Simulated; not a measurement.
Starting structure for O on the 1x1 (110) surface of bcc Ta, one in a 1x1 cell, started at the site 'hollow Ta-Ta-Ta'.

```yaml
crystal:
  lattice:
    - [2.87436, 0.00000, 0.00000]
    - [-0.95812, 2.70998, 0.00000]
    - [0.00000, 0.00000, 26.50000]
  atoms:
    - { symbol: Ta, position: [0.50000, 0.50000, 0.37115] }
    - { symbol: Ta, position: [0.00000, 0.00000, 0.45545] }
    - { symbol: Ta, position: [0.50000, 0.50000, 0.54455] }
    - { symbol: Ta, position: [0.00000, 0.00000, 0.62885] }
    - { symbol: O, position: [0.37500, 0.62500, 0.69149] }
```

The numbers are results of PBE (plane waves to 420 eV, PAW), not measurements.

Model: 5-atom slab, 6.8 Å thick at the start under the adsorbate (thin: gaps and levels are the slab's own), 10x10x1 mesh, Fermi-Dirac 0.1 eV, dipole correction, 2 atoms held, the rest relaxed; start symmetry kept, larger cells not searched; no spin, no spin-orbit, no U, no dispersion correction. Held atoms (counted from 1): 1, 2.

Which atoms move most when this structure relaxes, how far, and what energy is gained?

the energy falls by 2.10 eV. At the end it is bonded to 3 Ta. In PBE it is, or lies within 0.03 eV of, the lowest of the starts that converged. Moves over a fifth of the largest (Å, atoms counted from 1):

```tsv
atom	Δx	Δy	Δz
O5	-0.26	0.19	-0.45
Ta4	-0.27	0.19	0.14
```

Path of the relaxation:

| step | E − E_final (eV) | largest force component (eV/Å) |
|---|---|---|
| 1 | 2.096 | 6.168 |
| 2 | 0.352 | 2.971 |
| 3 | 0.057 | 0.919 |
| 4 | 0.007 | 0.212 |
| 5 | 0.001 | 0.122 |
| 6 | 0.000 | 0.010 |
| 7 | 0.000 | 0.010 |
